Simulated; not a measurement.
## Response to strain in ZnS

Consider ZnS in the zinc blende structure (space group F-43m, No. 216).

```
CELL_PARAMETERS angstrom
      0.00000     2.72172     2.72172
      2.72172     0.00000     2.72172
      2.72172     2.72172     0.00000
ATOMIC_POSITIONS crystal
  S  0.75000 0.75000 0.75000
  Zn 0.00000 0.00000 0.00000
```

Cartesian axes are those of the cell as printed.

Strains are applied to the cell and any free atomic positions relax; under biaxial strain the out-of-plane vector relaxes too.

Computed with PBE/PAW, scalar-relativistic without spin-orbit coupling.

Notes on the quantities. energy relative to the base: free energy F.

```tsv
change	band gap	energy relative to the base	electron mass	shortest interatomic distance
base	2.02 eV	0 meV/atom	0.17 mₑ (at Γ)	2.357 Å
biaxial strain −2.50 %, plane normal [001], relaxed out of plane	2.03 eV	+7.3 meV/atom	0.17 mₑ (at Γ)	2.341 Å
biaxial strain +3.39 %, plane normal [001], relaxed out of plane	1.74 eV	+12 meV/atom	0.16 mₑ (at Γ)	2.380 Å
uniaxial strain ε_yy = −1.70 %	2.05 eV	+1.8 meV/atom	0.17 mₑ (at Γ)	2.344 Å
uniaxial strain ε_zz = +0.57 %	1.98 eV	+0.2 meV/atom	0.17 mₑ (at Γ)	2.362 Å
```

Masses are band curvatures over ±0.01 Å⁻¹ around the edge. Whether these cells are dynamically stable was not tested.
